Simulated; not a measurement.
Structure of amorphous silicon nitride (Si48N64) (periodic cell):

```xyz
112
Lattice="11.0769 0.0000 0.0000 0.0000 11.0769 0.0000 0.0000 0.0000 11.0769" Properties=species:S:1:pos:R:3 pbc="T T T"
Si     0.1776     5.8233     1.8163
Si     7.0811     0.2941     3.4825
Si     5.9123     2.2103     1.5146
Si     8.8600     0.5534     9.6724
Si     3.9362     9.4903     7.7254
Si    10.9217     2.1521    10.2631
Si     5.9303     9.9484     5.6358
Si     8.1269     6.5123     0.1602
Si     5.2287     1.0789     7.3431
Si     9.9207     3.2710     6.7935
Si     1.5662     0.3959     3.9291
Si     2.6401     1.9580     5.4140
Si     1.6591     3.1980     8.7844
Si     0.4453     5.4786     9.6141
Si     5.0837     5.4232     6.6735
Si     1.7811     7.2830    10.7444
Si     1.8144     4.6772     6.1807
Si     7.7452     3.4296    10.5848
Si     8.1457     0.8198     6.4350
Si     4.7214     0.9660    10.8134
Si     8.3723     8.6515     9.8981
Si    10.6575     0.2707     0.7052
Si     8.2160     5.5680     5.8582
Si     1.6962    10.2093     6.8317
Si     7.2427     3.4050     7.8085
Si     3.3689     5.4664     8.5429
Si     3.9739     9.1782    10.9635
Si     8.5161     6.7818     3.0217
Si     4.1026     6.5011     3.7235
Si     9.7402    10.0241     7.4362
Si     4.5633     0.8791     4.2944
Si     2.7483     0.5639     9.4220
Si     1.9862     8.3661     2.4644
Si     5.6082     7.3774     9.2290
Si     6.7836    10.3012     0.5869
Si     6.2824     7.1422     4.6252
Si     6.2600     8.2329     1.9615
Si    10.7370     8.3653     0.6543
Si     2.4043     4.2553     3.3600
Si     0.1251     2.7547     2.3488
Si    10.9549     8.2004     8.6959
Si    10.6028     6.1614     6.5624
Si     3.1728     9.1881     4.5743
Si     9.0353     9.8275     2.7372
Si     8.6468     4.1576     1.7910
Si     4.7130     3.1427     9.8042
Si     8.6321     8.5430     5.4006
Si     9.6807     1.7207     3.9761
N      6.8427     8.4867     5.5233
N      0.2716     1.4677     3.5158
N      9.2987     1.9658     5.6441
N      3.0021     1.3754     3.7298
N      0.6494     8.5409    10.2691
N      3.6728     5.1384     2.8857
N      9.1001    10.0942     5.8852
N      0.3279     3.7859     9.7637
N      0.4856     7.5907     2.0714
N      4.5581     2.5785     0.3959
N      5.5166     9.0821     0.6574
N      7.2582     9.8384     2.2616
N      4.9849     6.1203     8.3570
N      0.5781     6.0502     0.1648
N     10.2973     9.9084     1.5163
N      9.5346     3.0314     2.7688
N      8.8999     2.1167    10.4411
N      8.6096     4.8571     0.0553
N      6.7713     1.8060     7.2533
N      8.8813     3.4013     8.0881
N      3.2771     3.8873     9.2592
N      0.2546     1.8179     0.9060
N      9.5924     5.6453     2.3281
N      6.7750     4.7851     6.7059
N      2.8361     8.1765     0.7765
N      9.7196     4.7389     5.9540
N      4.6472    10.1700     4.4433
N      6.8716     0.2290     5.1861
N      4.4661     1.4361     9.0605
N      0.3067     9.4223     7.4437
N      8.9383     0.3836     7.9661
N      2.1792     6.3223     9.3768
N      1.0325     6.1030     5.8528
N      2.1788     3.5517     4.8884
N      9.3340     8.7964     8.5695
N      2.6806    10.5286     8.2160
N      1.9028     9.8658     3.4358
N      2.9516     9.0519     6.3012
N      9.0340     8.3550     3.6461
N      7.3912     6.9814     1.6560
N      2.8923     7.6937     3.7411
N      5.4177     7.5698     3.2149
N      1.5123     1.6623     9.4721
N      6.1970     0.7712     0.5148
N      7.1373     7.3461     9.9168
N     10.7855     6.4607     8.3781
N      4.4281     8.6293     9.2791
N      4.2627     1.6129     5.9609
N     10.5155     0.2806    10.1321
N      7.8712    10.2396    10.3600
N      6.3891     3.5649     9.4418
N      7.5763     6.0354     4.2850
N      4.9305     6.3771     5.2899
N      8.7882     0.3980     3.2619
N      5.8087     1.4313     3.1033
N      0.9599     3.4505     7.1932
N      1.5794     0.4858     5.7168
N      3.4023     4.9504     6.8936
N      3.4847    10.8572    10.8453
N      0.9778     4.2890     2.3968
N      5.3599    10.3634     7.2389
N      9.2745     7.7868     0.0223
N      7.1623     3.3348     1.2839
N      9.1315     7.1005     6.1964
```

Computed with PBE, scalar-relativistic without spin-orbit coupling (plane waves to 420 eV, PAW).

The cell was made by melting and quenching with the CHGNet potential and then relaxed with DFT. N atoms were pushed apart under 1.9 Å during the dynamics, to hinder bonds among them. The hot cell started wider than the set density and was brought back towards it in steps. It is the lowest in DFT energy of 2 quenches. It is a model cell: composition and starting density were chosen by hand, and all elements were melted together. No dispersion term was used. Its density started from a set value of 2.73 and ended at 2.74 g/cm³. The quench (nominally 600 K/ps over its main leg) was far faster than any real one, so the model tends to hold more defects than a real film. A cell of this size samples the disorder only roughly. The volume was free in the relaxation, at fixed shape. Stress components on the final sampling reach 1.0 GPa.

Cut-offs for bonds: Si-Si 2.60 Å, Si-N 2.24 Å, N-N 1.70 Å. Two cations that share two anions don't count as bonded, nor two that share one unless they lie closer than Si-Si 2.38 Å.

Q: Give the coordination numbers, mean bond lengths and angles.

A: 
```json
{
 "Mean coordination of Si by anions": "3.98 (3 with 3, 43 with 4, 2 with 5)",
 "Mean coordination of N": "2.98 (3 with 2, 59 with 3, 2 with 4)",
 "Mean Si-N bond": "1.766 Å (spread 0.076 Å, 191 counted)",
 "Bond angle at Si": "mean 109.2°, spread 14.0°",
 "Bond angle at N": "mean 115.8°, spread 17.8°"
}
```

Q: Which atoms depart from the most common coordination of their element?

A: Si6 has 5 (N56 1.78 Å, N70 1.80 Å, N91 1.91 Å, N97 1.92 Å, N65 2.03 Å); Si19 has 5 (N79 1.78 Å, N51 1.81 Å, N67 1.88 Å, N76 1.88 Å, N55 2.11 Å); Si22 has 3 (N97 1.66 Å, N63 1.69 Å, N70 1.70 Å); Si34 has 3 (N61 1.65 Å, N93 1.68 Å, N95 1.72 Å); Si39 has 3 (N54 1.62 Å, N82 1.70 Å, N108 1.72 Å); N54 has 2 (Si39 1.62 Å, Si29 1.66 Å); N60 has 4 (Si35 1.80 Å, Si44 1.84 Å, Si37 1.91 Å, Si2 1.97 Å); N68 has 2 (Si25 1.66 Å, Si10 1.67 Å); N77 has 4 (Si20 1.83 Å, Si46 1.88 Å, Si9 1.91 Å, Si32 1.96 Å); N81 has 2 (Si17 1.66 Å, Si42 1.67 Å).

Q: List the pairs of like atoms that count as bonded by the rules above.

A: There are none by these rules.
